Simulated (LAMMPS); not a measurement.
MD from the crystal across the composition of Ni (fcc) with a share x of Ni sites Al; each row has its own temperature.

Method: classical MD, pair style eam/alloy, file NiAlH_jea.eam.alloy, run in LAMMPS.

```
x                       volume                                state                  enthalpy  self-diffusion coefficient of Al (not corrected for cell size)  T (K)
----  ------------------------  -----------------------------------  ------------------------  --------------------------------------------------------------  -----
0.1   11.9056 ± 0.0009 Å³/atom  crystal; no diffusion seen in 30 ps  -4.1717 ± 0.0002 eV/atom                                                               -   1150
0.25  12.2831 ± 0.0006 Å³/atom  crystal; no diffusion seen in 30 ps  -4.1888 ± 0.0002 eV/atom                                                               -   1070
0.5   13.3104 ± 0.0002 Å³/atom  crystal; no diffusion seen in 30 ps  -4.0161 ± 0.0001 eV/atom                                                               -    930
0.75      16.06 ± 0.02 Å³/atom                               liquid  -3.6057 ± 0.0008 eV/atom                                     (1.99 ± 0.06) × 10^-5 cm²/s    790
0.9   18.0040 ± 0.0010 Å³/atom                               liquid  -3.3299 ± 0.0002 eV/atom                                     (4.95 ± 0.04) × 10^-5 cm²/s    710
```

Caution (rows 0.1; 0.25; 0.5): the random arrangement on this lattice is imposed, and need not be a phase that exists in equilibrium.

Caution: a run this short can hold a crystal over, or a liquid under, the potential's own melting point, which these runs don't give. Real Ni–Al alloys of x = 0.75 and 0.9 are solid at the temperatures of these rows: the liquid here comes from this potential and the imposed random fcc start.

States go by the mean squared displacement: a species diffuses where it passes 1.5 Å², still rises and gives D over 1e-6 cm²/s; a crystal has left its structure where atoms lie 0.35 Å off their sites on average or a cubic box changes its shape by 3 %, or the axial ratios of another lie 8 % off the starting cell's, which the potential's own relaxation can also do.

Errors of D are the spread over four groups of atoms in one short run; a floor of about 5 %, a picked value, is safer.

Errors shown are sampling errors alone.
